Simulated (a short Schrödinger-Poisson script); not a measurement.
Structure: gated Al0.25Ga0.75N/GaN polarisation-induced gas, at 77 K.

| layer | material | thickness (nm) | Na (cm⁻³) |
|---|---|---|---|
| 1 | Al0.25Ga0.75N | 10 | - |
| 2 | GaN | 6000 | 3e15 |

The device is made up for the run: typed textbook-type constants, with dimensions and the other settings drawn at random. Al0.25Ga0.75N: permittivity 9.35, conduction-band edge (eV) 0.336, gap (eV) 3.91, electron mass (mₑ) 0.23, Nv at 300 K (cm⁻³) 4.6e19. GaN: permittivity 9.5, conduction-band edge (eV) 0, gap (eV) 3.43, Nv at 300 K (cm⁻³) 4.6e19.

Channel valleys (confinement mass, in-plane density-of-states mass, number): Γ 0.2, 0.2, 1. At the gate the conduction-band edge of layer 1 lies 1.17 eV − eVg above the Fermi level of the channel; the field vanishes at the back. Sheet of polarisation charge: +1.2e13 e/cm² at 10 nm from the gate. The barrier under the gate holds no holes. Gaps are held at their typed values at every temperature. Mesh 0.08 nm at interfaces.

From a short Schrödinger-Poisson script (our own, NumPy): 1D Poisson equation in equilibrium, electrons quantum, Hartree (BenDaniel-Duke, 40 states a valley, the channel's in-plane mass for all, wave functions free to enter the barrier), parabolic valleys, classical holes, full ionisation, no traps, pinning or gate leakage.

The same stack at other levels of the model or other numerical settings:

```
run                                                                  sheet density of all electrons at Vg = 0.5 V (cm⁻²)  sheet density of all electrons at Vg = -1 V (cm⁻²)  capacitance at Vg = 0.5 V (μF/cm²)  centroid of the channel electrons at Vg = 0.5 V (nm)  rough cost against the base
-------------------------------------------------------------------  ---------------------------------------------------  --------------------------------------------------  ----------------------------------  ----------------------------------------------------  ---------------------------
base                                                                                                             8.39e12                                             1.58e12                               0.760                                                  1.77                      about 1
electrons treated as classical, Boltzmann                                                                     (withheld)                                             2.00e12                          (withheld)                                                  0.25                         0.03
electrons treated as classical, Fermi-Dirac                                                                      8.44e12                                             1.73e12                               0.730                                                  1.49                          0.1
electrons treated as quantum, Hartree plus LDA exchange-correlation                                           (withheld)                                             1.69e12                               0.765                                                  1.59                            2
mesh six times as coarse                                                                                         8.39e12                                             1.58e12                               0.760                                                  1.71                          0.3
one subband a valley                                                                                             8.37e12                                             1.58e12                               0.754                                                  1.60                          0.3
```

Task: Some entries are withheld; supply them.

Result: 
- electrons treated as quantum, Hartree plus LDA exchange-correlation, sheet density of all electrons at Vg = 0.5 V (cm⁻²): 8.60e12
- electrons treated as classical, Boltzmann, sheet density of all electrons at Vg = 0.5 V (cm⁻²): 9.61e12
- electrons treated as classical, Boltzmann, capacitance at Vg = 0.5 V (μF/cm²): 0.817

The classical rows ignore confinement, and Boltzmann statistics overrate the density once the band edge passes the Fermi level.
